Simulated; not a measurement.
**Energy of the reaction between neutral defects in SiC (3C, zinc blende, F-43m): levels of theory**

Consider the energy of the reaction between neutral defects in SiC (3C, zinc blende, F-43m). Reaction: 4 cell B → cell A + 324 SiC (3C, zinc blende) + Si (diamond). Negative: the products are lower in energy.

A: a supercell of 216 sites of SiC (3C, zinc blende, F-43m) with one empty Si site amid 4 N, which hold all four neighbouring C sites; four times N on a C site (3 Si at 1.78 Å); the closest two of these centres are 2.1 Å apart, the farthest 3.5 Å; spin state with PBE: run without spin.

B: a supercell of 216 sites of SiC (3C, zinc blende, F-43m) with N on a C site (4 Si at 1.93 Å); an odd number of electrons; spin state with PBE: no moments.

Setting: static, neutral cells (PAW) whose structures rest at the PBE level. The program runs with its default PAW set. Other levels take these structures. The lattices are those relaxed with PBE, so at other levels the solids can be strained, which adds to the spread. Larger cells are relaxed from a start prepared with the learned potential CHGNet, on a coarser mesh till forces fall under 0.03 eV/Å, which some starts already meet. A dispersion term (D3(BJ), or D4 for r2SCAN) was computed beside these levels and is taken off wherever the name lacks it. The PAW files were made for PBE and serve at the other functionals too. Space groups of crystals are read within 0.01 Å. Cell A has symmetry P-43m within 0.02 Å and got no random move, so less symmetric positions, which may lie lower, weren't tried. N on a C site is a shallow donor: in cell B its extra electron spreads through the cell and partly fills the conduction band. No correction for this band filling or for the cell's size is made, and the error counts four times in the reaction, so the values hold for these cells rather than for isolated donors.

```tsv
Level	value (eV)
PBE	-1.10
PBE+D3(BJ)	(withheld)
r2SCAN+D4	-1.87
```

### Question
Complete the blanks.

### Answer

- PBE+D3(BJ), value (eV): -0.56

The levels shown span 1.31 eV, from r2SCAN+D4 (-1.87) to PBE+D3(BJ) (-0.56).
